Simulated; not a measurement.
Input and output of a self-consistent single point for a (001) slab of Ga (cut from a parent of space group no. 64; 8 atoms in the cell) (unnamed code).

Method of the run: PBEsol, default PAW files made with PBE (plane waves; the unnamed code).

```yaml
crystal:
  lattice:
    - [4.42484, 0.00000, 0.00000]
    - [-6.56411, 3.87334, 0.00000]
    - [0.00000, 0.00000, 22.28449]
  atoms:
    - { symbol: Ga, position: [0.00000, 0.84510, 0.48362] }
    - { symbol: Ga, position: [0.00000, 0.65490, 0.38249] }
    - { symbol: Ga, position: [0.00000, 0.34510, 0.41525] }
    - { symbol: Ga, position: [0.00000, 0.15490, 0.31412] }
    - { symbol: Ga, position: [0.00000, 0.84510, 0.68588] }
    - { symbol: Ga, position: [0.00000, 0.65490, 0.58475] }
    - { symbol: Ga, position: [0.00000, 0.34510, 0.61751] }
    - { symbol: Ga, position: [0.00000, 0.15490, 0.51638] }
```

Reference input (self-consistent single point, DFT, PBEsol, plane waves, default PAW files made with PBE): basis.ecutwfc = 30.9 Ry; kpoints.mp_grid.grid = 7 7 1; hamiltonian.xc = pbesol; hamiltonian.pseudopotentials = {kind: paw} (the program's default PAW files); scf.occupations.method = gaussian; scf.occupations.width = 0.0073 Ry. This run's input differs from it in these lines:

Unnamed-code input:
```diff
@@ -19,3 +19,3 @@
   mp_grid:
-    grid: [7, 7, 1]
+    grid: [20, 20, 1]
 hamiltonian:
```

Output, abridged:

```
SCF iter   1: F=—  HF=-29943.094355 eV  |F-HF|=—  |Δ(HF+E_count)|=         —  Δρ=1.86e-3  dr2=1.29e-2  ethr=1.77e-3  ⟨swp⟩=7.2  Hψ=25885  notcnv=0  defer=27
all-band conjugate gradients solve this SCF's bands
preconditioner: auto → LDOS
SCF iter   2: F=—  HF=-29943.089767 eV  |F-HF|=—  |Δ(HF+E_count)|=   4.59e-3  Δρ=1.15e-3  dr2=5.33e-3  ethr=1.24e-5  ⟨swp⟩=2.3  Hψ=14397  notcnv=0  defer=242
   [... lines left out ...]
SCF iter   4: F=—  HF=-29943.086677 eV  |F-HF|=—  |Δ(HF+E_count)|=   3.83e-4  Δρ=9.95e-5  dr2=6.95e-5  ethr=7.07e-7  ⟨swp⟩=2.0  Hψ=12320  notcnv=0  defer=242
SCF iter   5: F=—  HF=-29943.086744 eV  |F-HF|=—  |Δ(HF+E_count)|=   6.78e-5  Δρ=3.10e-5  dr2=5.41e-6  ethr=6.69e-8  ⟨swp⟩=2.0  Hψ=12344  notcnv=0  defer=242
SCF iter   6: F=—  HF=-29943.086748 eV  |F-HF|=—  |Δ(HF+E_count)|=   3.41e-6  Δρ=9.65e-6  dr2=5.95e-7  ethr=5.20e-9  ⟨swp⟩=3.0  Hψ=13174  notcnv=0  defer=242
SCF iter   7: F=-29943.086748 eV  HF=-29943.086748 eV  |F-HF|=4.41e-8  |Δ(HF+E_count)|=   2.81e-7  Δρ=3.99e-6  dr2=3.79e-8  ethr=9.62e-11  ⟨swp⟩=12.7  Hψ=37072  notcnv=0
SCF 1 converged in 7 iterations: F = -29943.086748 eV  dr2 = 3.79e-8
Free energy (F): -29943.086748 eV
Internal energy: -29943.066033 eV  (E = F + TS)
E sigma→0 (E₀):  -29943.076390 eV
Entropy (-TS):   -0.020715 eV (-2.589 meV/atom)
Fermi energy:    1.024467 eV
--- Forces (eV/Å), atoms counted from 1 ---
  atom   1  Ga     0.07264412    -0.04286571     0.16127805
  atom   2  Ga    -0.33512717     0.19775125    -0.29365107
  atom   3  Ga     0.23027245    -0.13587876     0.13055105
  atom   4  Ga     0.21802089    -0.12864938    -0.07117148
  atom   5  Ga    -0.21802089     0.12864938     0.07117148
  atom   6  Ga    -0.23027245     0.13587876    -0.13055105
  atom   7  Ga     0.33512717    -0.19775125     0.29365107
  atom   8  Ga    -0.07264412     0.04286571    -0.16127805
--- Stress (GPa, compression-positive) ---
       -0.823416      -0.794945      -0.408470
       -0.794945      -1.701522       0.241030
       -0.408470       0.241030       0.636293
  P = ⅓ Tr σ = -0.6295 GPa (-6.295 kbar)
  The stress holds the Pulay correction. Without it, at fixed plane waves, as pw.x and ABINIT print it: P = -0.6443 GPa
```

The run converged in 7 iterations. Against the reference run the free energy goes up by 4.7 meV/atom and the largest force goes from 0.515 to 0.487 eV/Å.

The starting cell has typed, rounded lattice constants, without a prior relaxation at this level. The slab is cut from that crystal, and its faces are unrelaxed. Its lattice was rescaled by up to half a per cent.

Cost on one core of a shared machine: roughly 2 min.
